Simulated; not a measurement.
```xyz
36
Lattice="4.0642 0.0000 0.0000 0.0000 5.7418 0.0000 0.0000 0.0000 35.5868" Properties=species:S:1:pos:R:3 pbc="T T T"
Al     0.0000    -0.0231     0.1081
P      2.0321     1.2482    -0.0301
Al     2.0321     2.7035     1.8575
P      0.0000     4.0902     1.8578
Al     0.0000    -0.1580     3.7716
P      2.0321     1.2367     3.7742
Al     2.0321     2.7057     5.6772
P      0.0000     4.1033     5.6772
Al     0.0000    -0.1580     7.5828
P      2.0321     1.2367     7.5802
Al     2.0321     2.7035     9.4969
P      0.0000     4.0902     9.4966
Al     0.0000    -0.0231    11.2463
P      2.0321     1.2482    11.3845
Cu     2.0321     2.5670    13.1401
Br     0.0000     4.3393    13.3952
Cu     0.0000     0.1530    15.3437
Br     2.0321     1.5699    15.4460
Cu     2.0321     3.0447    17.4468
Br     0.0000     4.4635    17.4065
Cu     0.0000     0.1588    19.4261
Br     2.0321     1.5864    19.4473
Cu     2.0321     3.0388    21.4600
Br     0.0000     4.4603    21.4506
Cu     0.0000     0.1607    23.4706
Br     2.0321     1.5861    23.4706
Cu     2.0321     3.0388    25.4812
Br     0.0000     4.4603    25.4906
Cu     0.0000     0.1588    27.5151
Br     2.0321     1.5864    27.4939
Cu     2.0321     3.0447    29.4944
Br     0.0000     4.4635    29.5347
Cu     0.0000     0.1530    31.5975
Br     2.0321     1.5699    31.4951
Cu     2.0321     2.5670    33.8011
Br     0.0000     4.3393    33.5459
```

Calculation: PBE (plane waves to 420 eV, PAW). No spin–orbit coupling; PBE gaps are too small against experiment. Its k-point mesh 6×4×1, Fermi–Dirac width 0.01 eV.

Question: This cell holds two materials in layers. Name them, and give its gap.

Answer: A (110) superlattice of 7 layers of AlP and 11 of CuBr (both in the zinc blende type), in-plane lattice that of GaAs; the cell holds Al7P7Cu11Br11; the substrate's cell, relaxed on its own mesh, departs from cubic by 0.1 %.
The PBE gap of the superlattice over the mesh and listed points off it comes out as 0.68 eV.
